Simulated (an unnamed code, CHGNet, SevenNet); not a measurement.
# Lattice parameter c of TaS₂ (P6₃/mmc, No. 194, 6 atoms in the cell; start mp-1072086; hypothetical stacking with sulfur directly above sulfur across the gap between layers, which makes c longer than in the real 2H phase) at several levels of theory

No measured value is used here.

| level (code) | value (Å) |
|---|---|
| CHGNet 0.3.0 | 18.127 |
| SevenNet-0 | 17.605 |
| SevenNet-l3i5 | 17.608 |
| LDA (unnamed code) | ? |
| PBE (unnamed code) | 14.886 |
| PBEsol (unnamed code) | 13.682 |
| PBE-D3(BJ) (unnamed code) | 12.939 |
| PBE-D4 (unnamed code) | ? |

Problem. Fill in the missing entries.

Solution. 
- LDA (unnamed code), value (Å): 12.958
- PBE-D4 (unnamed code), value (Å): 13.133

Density-functional levels without +SOC have no spin–orbit coupling. CHGNet 0.3.0, SevenNet-0, SevenNet-l3i5: the layers lie further apart than in the first-principles cells. Without a dispersion term, PBE and potentials trained on it bind the layers only weakly, so c is loosely determined. CHGNet 0.3.0, SevenNet-0, SevenNet-l3i5, LDA, PBE, PBEsol, PBE-D3(BJ), PBE-D4: the relaxation could not lower the start's symmetry, so the cell can be a saddle point above a distorted one. The unnamed code's density-functional and Hartree–Fock values are scalar-relativistic unless marked +SOC, with PAW data made under PBE.

Machine-learned potentials (CHGNet 0.3.0, SevenNet-0, SevenNet-l3i5) are trained on DFT data: a solid inside that data is no test of them.

A start named mp-… is a Materials Project structure, which need not be a measured phase.
